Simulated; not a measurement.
zinc blende ZnSe, (110) cell, strained to InP (held in plane at the lattice of InP): strain +3.97 and +3.89 % in plane, -2.37 % along the normal after relaxing.

```yaml
crystal:
  lattice:
    - [4.21475, 0.00000, 0.00000]
    - [0.00000, 5.95575, 0.00000]
    - [0.00000, 0.00000, 3.95762]
  atoms:
    - { symbol: Zn, position: [0.00000, 0.00388, 0.00000] }
    - { symbol: Se, position: [0.50000, 0.24612, 0.00000] }
    - { symbol: Zn, position: [0.50000, 0.50388, 0.50000] }
    - { symbol: Se, position: [0.00000, 0.74612, 0.50000] }
```

Methods: PBE (plane waves to 420 eV, PAW); r2SCAN (plane waves to 500 eV, PAW); PBE with spin-orbit coupling (plane waves to 420 eV, PAW); HSE06 (plane waves to 420 eV, PAW); HSE06 with spin-orbit coupling (plane waves to 420 eV, PAW). Geometries and values that name no level are of the first. Values not marked SOC have no spin–orbit coupling; PBE gaps are too small against experiment. Its k-point mesh 7×5×8, Fermi–Dirac width 0.01 eV. HSE06 ran on meshes of its own (5×4×5, 4×3×4); its edges and gaps are taken over the mesh and over extra points off it, mostly where PBE has its edges.

All levels ran on one geometry.

```csv
level,mesh,gap (eV),valence edge over the mean potential (eV),conduction edge (eV)
PBE,7×5×8,0.72,1.15,1.87
r2SCAN,7×5×8,1.25,0.85,2.09
HSE06,5×4×5,…,…,…
PBE+SOC,7×5×8,0.66,1.22,1.87
HSE06+SOC,4×3×4,…,…,…
```

Problem. Fill in the missing entries.

Solution. 
- HSE06, gap (eV): 1.77
- HSE06, valence edge over the mean potential (eV): 0.54
- HSE06, conduction edge (eV): 2.31
- HSE06+SOC, gap (eV): 1.70
- HSE06+SOC, valence edge over the mean potential (eV): 0.62
- HSE06+SOC, conduction edge (eV): 2.32
